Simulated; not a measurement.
The starting structures come from a database of crystals and need not be the phases stable at ambient conditions.

By PBEsol, the system below comes out a metal.

Input:

```
CELL_PARAMETERS angstrom
      2.91612     0.00000     0.00000
      0.00000     2.91612     0.00000
      0.00000     0.00000     2.91612
ATOMIC_POSITIONS crystal
  Si 0.50000 0.50000 0.50000
  Ru 0.00000 0.00000 0.00000
```

Space group of this cell: Pm-3m, CsCl type. The cell is taken as given; by PBEsol its mean pressure is -1.7 GPa.

The current runs along the normal of the first two printed vectors, the (001) plane. All runs by the program, plane waves and PAW, without spin-orbit coupling; the base is PBEsol. The conducting channels are counted on a 32 × 32 mesh across the current, so differences in the last printed digit of G/A can be scatter of the mesh and not an effect of strain.

| run | mean pressure (GPa) | G/A, both spins (10¹⁵ S/m²) |
|---|---|---|
| base | -1.7 | 0.47 |
| all lengths scaled by 0.98 | 17.0 | 0.45 |
| all lengths scaled by 1.02 | -15.5 | 0.47 |
| lengths across the current scaled by 0.98, ions clamped | 10.3 | … |
| lengths across the current scaled by 1.02, ions clamped | -11.3 | 0.45 |
| lengths along the current scaled by 0.97, ions clamped | 7.3 | 0.49 |
| lengths along the current scaled by 1.03, ions clamped | -8.9 | 0.45 |

Question: Fill in the missing entries.

Answer: 
- lengths across the current scaled by 0.98, ions clamped, G/A, both spins (10¹⁵ S/m²): 0.46, not clearly different from the base on this mesh
